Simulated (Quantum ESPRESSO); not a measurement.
A self-consistent single point of AlN (Fm-3m, 2 atoms in the cell) with Quantum ESPRESSO.

Computed with LDA (PZ), PSlibrary PAW (LDA, no semicore states) pseudopotentials (plane waves; Quantum ESPRESSO 7.5).

The change in words: lattice scaled by 0.98; ecutwfc: 85 Ry → 50 Ry; pseudopotentials: {Al: Al.upf, N: N.upf} → {Al: Al.pz-n-kjpaw_psl.1.0.0.UPF, N: N.pz-n-kjpaw_psl.1.0.0.UPF}; ecutrho: default → 350 Ry. Reference geometry:
```
CELL_PARAMETERS angstrom
      0.00000     2.04469     2.04469
      2.04469     0.00000     2.04469
      2.04469     2.04469     0.00000
ATOMIC_POSITIONS crystal
  Al 0.50000 0.50000 0.50000
  N  0.00000 0.00000 0.00000
```

Reference input (self-consistent single point, DFT, LDA (PW92), plane waves, PseudoDojo standard norm-conserving (LDA) pseudopotentials): ecutwfc = 85 Ry; occupations = fixed; potentials = {Al: Al.upf, N: N.upf}; K_POINTS = automatic 10 10 10 0 0 0; nbnd = 6; conv_thr = 1e-10 Ry; mixing_beta = 0.7. This run's input differs from it in these lines:

```diff
@@ -12,3 +12,4 @@
  ntyp = 2
- ecutwfc = 85
+ ecutwfc = 50
+ ecutrho = 350
  occupations = 'fixed'
@@ -21,8 +22,8 @@
 ATOMIC_SPECIES
-Al    26.9815  Al.upf
-N     14.0070  N.upf
+Al    26.9815  Al.pz-n-kjpaw_psl.1.0.0.UPF
+N     14.0070  N.pz-n-kjpaw_psl.1.0.0.UPF
 CELL_PARAMETERS {angstrom}
-   0.00000000     2.04469300     2.04469300
-   2.04469300     0.00000000     2.04469300
-   2.04469300     2.04469300     0.00000000
+   0.00000000     2.00379900     2.00379900
+   2.00379900     0.00000000     2.00379900
+   2.00379900     2.00379900     0.00000000
 ATOMIC_POSITIONS {crystal}
```

The program printed (abridged):

```
     Self-consistent Calculation

     iteration #  1     ecut=    50.00 Ry     beta= 0.70

     total energy              =     -65.07708418 Ry
     estimated scf accuracy    <       0.43401358 Ry

     iteration #  2     ecut=    50.00 Ry     beta= 0.70

     total energy              =     -65.21433497 Ry
     estimated scf accuracy    <       0.26025245 Ry

     iteration #  3     ecut=    50.00 Ry     beta= 0.70

     total energy              =     -65.26072858 Ry
     estimated scf accuracy    <       0.00128677 Ry

   [... 7 blocks of this kind left out ...]

     iteration # 11     ecut=    50.00 Ry     beta= 0.70

     total energy              =     -65.26128910 Ry
     estimated scf accuracy    <          5.6E-10 Ry

     iteration # 12     ecut=    50.00 Ry     beta= 0.70
     End of self-consistent calculation

     highest occupied, lowest unoccupied level (ev):    11.2776   15.9898

!    total energy              =     -65.26128910 Ry
     estimated scf accuracy    <          3.9E-11 Ry

     convergence has been achieved in  12 iterations

     Forces acting on atoms (cartesian axes, Ry/au):

     atom    1 type  1   force =     0.00000000    0.00000000    0.00000000
     atom    2 type  2   force =    -0.00000000   -0.00000000   -0.00000000

     Total force =     0.000000     Total SCF correction =     0.000000

          total   stress  (Ry/bohr**3)                   (kbar)     P=       13.13
   0.00008925   0.00000000   0.00000000           13.13        0.00        0.00
   0.00000000   0.00008925  -0.00000000            0.00       13.13       -0.00
   0.00000000   0.00000000   0.00008925            0.00        0.00       13.13

   JOB DONE.
```

The run converged in 12 iterations. Against the reference run the pressure goes from -15.46 to 1.31 GPa and the gap on the mesh goes from 4.165 to 4.712 eV.

The starting cell comes from a database of computed structures (which also holds hypothetical and non-ambient phases and stackings), without a prior relaxation at this level. Its lattice was rescaled by up to half a per cent. For this run, on top of that: lattice scaled by 0.98.
